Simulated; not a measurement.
Consider SnSe$_{2}$ in the 2H-MoS2 type structure (space group P6_3/mmc, No. 194; a = 3.770 Å, c = 11.292 Å; a hypothetical phase, not in the database extracts checked; its layers, stacked along the Cartesian z axis, have drawn together on relaxation to short Se–Se contacts of 3.09 Å, without an ordinary van der Waals gap; metallic at this level).

Level of theory: PBEsol-D3(BJ) (plane waves to 420 eV, PAW, without spin-orbit coupling).

Before the change:

In-plane lattice parameter a: 377.0 pm

It is then changed as follows: a free-standing slab of 2 layers (6 atoms, 3 a layer) is cut normal to the stacking axis, with 15 Å of vacuum and the in-plane cell relaxed.

How does this affect the thickness between the outermost nuclei?

The thickness between the outermost nuclei is 9.00 Å.

Estimate the effect on the excess energy per area of both faces.

The excess energy per area of both faces (slab less bulk energy over the cell's area: twice a surface energy) is 0.9 J/m² (uncertain by up to 0.08 J/m²).

Estimate the effect on the in-plane lattice parameter a.

The in-plane lattice parameter a decreases by 3.5 pm, from 377.0 pm to 373.5 pm.

The excess energy carries the mismatch between the slab's and the bulk's meshes. Whether these cells are dynamically stable was not tested. All final runs are without spin polarisation.

The program is a quantum-chemistry and plane-wave code.
